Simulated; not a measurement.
# A constructed model of the (100) surface of bcc Fe, ferromagnetic, a pseudomorphic layer of Rh in the host's stacking (bottom of the slab: a bare face, its two planes held)

These are PBE (plane waves to 420 eV, PAW) values and carry that method's errors.

Model: 7-atom slab, 9.1 Å thick at the start (thin: gaps and levels are the slab's own), 13x13x1 mesh, Fermi-Dirac 0.1 eV, dipole correction, 2 atoms held, the rest relaxed (the Rh layer was set too far out at the start and moved inwards by 0.44 Å, so the energy released depends on that starting height); start symmetry kept, larger cells not searched; spin-polarised, started with the Fe moments parallel and none on Rh; orders that need a larger cell were not tried, no spin-orbit, no U. It is one candidate, not shown to be the stable structure of the face.

```yaml
work_function_of_the_top_face: 4.52 eV
energy_released_by_relaxation: 0.66 eV
magnetic_moment_of_the_cell: 15.99 μB
cost: around 16 core-minutes (rough)
```
